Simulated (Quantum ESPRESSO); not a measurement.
**Sensitivity of a calculation on MoSi2 (P1, 3 atoms in the cell) to its settings**

```xyz
3
Lattice="-1.6050 1.6050 3.9250 1.6050 -1.6050 3.9250 1.6050 1.6050 -3.9250" Properties=species:S:1:pos:R:3 pbc="T T T"
Si     0.0140     0.0252     5.2079
Si    -0.0037    -0.0110     2.6104
Mo    -0.0103    -0.0142     0.0316
```

Base run A: PBE, GBRV 1.5 ultrasoft (PBE) pseudopotentials (Quantum ESPRESSO), self-consistent single point.

Its settings: ecutwfc = 40 Ry; ecutrho = 320 Ry; occupations = smearing; smearing = gauss; degauss = 0.019992 Ry; potentials = {Si: si_pbe_v1.uspp.F.UPF, Mo: mo_pbe_v1.uspp.F.UPF}; K_POINTS = automatic 8 8 10 0 0 0; conv_thr = 1e-10 Ry.

The starting cell has typed, rounded lattice constants, without a prior relaxation at this level. Its atoms were displaced at random from the sites of space group no. 139. Spin polarisation is off.

ΔF is the free energy per atom less that of run A. A dash stands where there is no value to compare (another energy zero or no entropy term, no result, no spin, no clean gap, or a mesh too coarse for one). Absolute energies have different zeros for different potentials, functionals, Hubbard and dispersion terms and are not compared across them.

Run A gave: pressure (GPa) 1.55; largest force (eV/Å) 0.688.

Runs:
- B: ecutwfc: 40 Ry → 32 Ry; ecutrho: 320 Ry → 256 Ry
- C: degauss: 0.019992 Ry → 0.0073499 Ry
- D: ecutrho: 320 Ry → 480 Ry
- E: input_dft: default → revpbe [revPBE]

### Question
What does run E change against A?

### Answer
The pressure goes from 1.55 to 2.73 GPa and the largest force moves little (0.688 to 0.692 eV/Å).

### Question
What does run B change against A?

### Answer
The free energy goes up by 3.7 meV/atom, the pressure goes from 1.55 to 1.16 GPa and the largest force stays at 0.688 eV/Å.

```csv
run,ΔF (meV/atom),pressure (GPa),largest force (eV/Å)
A,0.00,1.55,0.688
B,3.7,1.16,0.688
C,1.48,1.53,0.689
D,0.12,1.55,0.688
E,–,2.73,0.692
```
